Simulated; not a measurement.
Starting structure for the (21-32) surface of hcp Hf in its 1x1 cell, outermost plane spacing 0.65 Å in the ideal cut.

```yaml
crystal:
  lattice:
    - [5.99568, 0.00000, 0.00000]
    - [2.56951, 7.75623, 0.00000]
    - [0.00000, 0.00000, 26.50000]
  atoms:
    - { symbol: Hf, position: [0.61585, 0.64634, 0.30493] }
    - { symbol: Hf, position: [0.07927, 0.73171, 0.32932] }
    - { symbol: Hf, position: [0.31098, 0.02439, 0.34151] }
    - { symbol: Hf, position: [0.77439, 0.10976, 0.36589] }
    - { symbol: Hf, position: [0.00610, 0.40244, 0.37808] }
    - { symbol: Hf, position: [0.46952, 0.48781, 0.40247] }
    - { symbol: Hf, position: [0.70122, 0.78049, 0.41466] }
    - { symbol: Hf, position: [0.16464, 0.86586, 0.43904] }
    - { symbol: Hf, position: [0.39635, 0.15854, 0.45123] }
    - { symbol: Hf, position: [0.85976, 0.24390, 0.47562] }
    - { symbol: Hf, position: [0.09147, 0.53659, 0.48781] }
    - { symbol: Hf, position: [0.55488, 0.62195, 0.51219] }
    - { symbol: Hf, position: [0.78659, 0.91464, 0.52438] }
    - { symbol: Hf, position: [0.25001, 0.00000, 0.54877] }
    - { symbol: Hf, position: [0.48172, 0.29269, 0.56096] }
    - { symbol: Hf, position: [0.94513, 0.37805, 0.58534] }
    - { symbol: Hf, position: [0.17684, 0.67074, 0.59753] }
    - { symbol: Hf, position: [0.64025, 0.75610, 0.62192] }
    - { symbol: Hf, position: [0.87196, 0.04878, 0.63411] }
    - { symbol: Hf, position: [0.33538, 0.13415, 0.65849] }
    - { symbol: Hf, position: [0.56708, 0.42683, 0.67068] }
    - { symbol: Hf, position: [0.03050, 0.51220, 0.69507] }
```

Method: PBE (plane waves to 420 eV, PAW).

Slab: 22 atoms, 10.3 Å thick at the start (thin: gaps and levels are the slab's own); k 7x5x1, smearing 0.1 eV, dipole-corrected; all atoms relaxed; held to the start's symmetry, so lower structures may exist; no spin, no spin-orbit, no U.

Q: Which atoms move most when this structure relaxes, how far, and what energy is gained?

A: the energy falls by 0.80 eV. Moves over a fifth of the largest (Å, atoms counted from 1):

```tsv
atom	Δx	Δy	Δz
Hf1	-0.02	-0.08	0.26
Hf22	0.02	0.08	-0.26
Hf2	0.03	0.14	0.14
Hf21	-0.03	-0.14	-0.14
Hf4	0.13	0.03	0.05
Hf19	-0.13	-0.03	-0.05
Hf3	0.08	-0.04	0.08
Hf20	-0.08	0.04	-0.08
Hf5	-0.01	0.07	0.01
Hf18	0.01	-0.07	-0.01
Hf6	0.01	-0.05	0.03
Hf9	0.00	-0.05	-0.03
Hf14	0.00	0.05	0.03
Hf17	-0.01	0.05	-0.03
```

Path of the relaxation:

```json
[
 {"step": "1", "E − E_final (eV)": "0.803", "largest force component (eV/Å)": "1.366"},
 {"step": "2", "E − E_final (eV)": "0.107", "largest force component (eV/Å)": "0.264"},
 {"step": "3", "E − E_final (eV)": "0.020", "largest force component (eV/Å)": "0.152"},
 {"step": "4", "E − E_final (eV)": "0.001", "largest force component (eV/Å)": "0.026"},
 {"step": "5", "E − E_final (eV)": "0.000", "largest force component (eV/Å)": "0.007"}
]
```
